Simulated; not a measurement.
## (BeTe)n/(CdS)m (110) superlattices, zinc blende type

Atoms and period relaxed at a fixed in-plane lattice; gaps on the mesh and listed points. Materials are held in the type named, stable or not.

Method: PBE (plane waves to 420 eV, PAW). No spin–orbit coupling; with elements this heavy it can move edges by tenths of an eV.

```json
[
 {"n/m": "(1) 7/7", "in-plane lattice": "BeTe", "period (Å)": "?", "PBE gap (eV)": "?"},
 {"n/m": "(2) 7/11", "in-plane lattice": "BeTe", "period (Å)": "37.97", "PBE gap (eV)": "0.50"},
 {"n/m": "(3) 8/6", "in-plane lattice": "BeTe", "period (Å)": "29.00", "PBE gap (eV)": "0.84"},
 {"n/m": "(4) 7/7", "in-plane lattice": "CdS", "period (Å)": "28.29", "PBE gap (eV)": "0.87"}
]
```

What belongs in the gaps?


- (1) 7/7, period (Å): 29.20
- (1) 7/7, PBE gap (eV): 0.72
